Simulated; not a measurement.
Start of a relaxation of (GaP)7/(GaAs)11 zinc blende (111) superlattice on GaP:

```
CELL_PARAMETERS angstrom
      3.89351     0.00000     0.00000
     -1.94675     3.37188     0.00000
      0.00000     0.00000    59.80780
ATOMIC_POSITIONS crystal
  Ga 0.00000 0.00000 0.00000
  P  0.00000 0.00000 0.03986
  Ga 0.33333 0.66667 0.05315
  P  0.33333 0.66667 0.09301
  Ga 0.66667 0.33333 0.10630
  P  0.66667 0.33333 0.14616
  Ga 0.00000 0.00000 0.15945
  P  0.00000 0.00000 0.19931
  Ga 0.33333 0.66667 0.21260
  P  0.33333 0.66667 0.25246
  Ga 0.66667 0.33333 0.26575
  P  0.66667 0.33333 0.30561
  Ga 0.00000 0.00000 0.31890
  P  0.00000 0.00000 0.35877
  Ga 0.33333 0.66667 0.37205
  As 0.33333 0.66667 0.41487
  Ga 0.66667 0.33333 0.42914
  As 0.66667 0.33333 0.47195
  Ga 0.00000 0.00000 0.48623
  As 0.00000 0.00000 0.52904
  Ga 0.33333 0.66667 0.54331
  As 0.33333 0.66667 0.58613
  Ga 0.66667 0.33333 0.60040
  As 0.66667 0.33333 0.64321
  Ga 0.00000 0.00000 0.65748
  As 0.00000 0.00000 0.70030
  Ga 0.33333 0.66667 0.71457
  As 0.33333 0.66667 0.75738
  Ga 0.66667 0.33333 0.77166
  As 0.66667 0.33333 0.81447
  Ga 0.00000 0.00000 0.82874
  As 0.00000 0.00000 0.87156
  Ga 0.33333 0.66667 0.88583
  As 0.33333 0.66667 0.92864
  Ga 0.66667 0.33333 0.94291
  As 0.66667 0.33333 0.98573
```

All values below come from PBE (plane waves to 420 eV, PAW). Spin–orbit coupling is left out. Its k-point mesh 9×9×1, Fermi–Dirac width 0.01 eV.

Held fixed: cell quantities a, b, angles; free forces relaxed under 0.02 eV/Å.

Q: What does it relax into, and how much energy is released?

A: The energy falls by 0.245 eV, and the end has space group P3m1, which the start had and the run cannot lower.

```
CELL_PARAMETERS angstrom
      3.89351     0.00000     0.00000
     -1.94675     3.37188     0.00000
      0.00000     0.00000    59.41142
ATOMIC_POSITIONS crystal
  Ga 0.00000 0.00000 0.99902
  P  0.00000 0.00000 0.03911
  Ga 0.33333 0.66667 0.05247
  P  0.33333 0.66667 0.09266
  Ga 0.66667 0.33333 0.10601
  P  0.66667 0.33333 0.14618
  Ga 0.00000 0.00000 0.15953
  P  0.00000 0.00000 0.19970
  Ga 0.33333 0.66667 0.21305
  P  0.33333 0.66667 0.25322
  Ga 0.66667 0.33333 0.26657
  P  0.66667 0.33333 0.30674
  Ga 0.00000 0.00000 0.32009
  P  0.00000 0.00000 0.36029
  Ga 0.33333 0.66667 0.37360
  As 0.33333 0.66667 0.41533
  Ga 0.66667 0.33333 0.43050
  As 0.66667 0.33333 0.47215
  Ga 0.00000 0.00000 0.48734
  As 0.00000 0.00000 0.52901
  Ga 0.33333 0.66667 0.54420
  As 0.33333 0.66667 0.58586
  Ga 0.66667 0.33333 0.60106
  As 0.66667 0.33333 0.64272
  Ga 0.00000 0.00000 0.65791
  As 0.00000 0.00000 0.69957
  Ga 0.33333 0.66667 0.71477
  As 0.33333 0.66667 0.75643
  Ga 0.66667 0.33333 0.77162
  As 0.66667 0.33333 0.81329
  Ga 0.00000 0.00000 0.82848
  As 0.00000 0.00000 0.87015
  Ga 0.33333 0.66667 0.88534
  As 0.33333 0.66667 0.92700
  Ga 0.66667 0.33333 0.94218
  As 0.66667 0.33333 0.98380
```
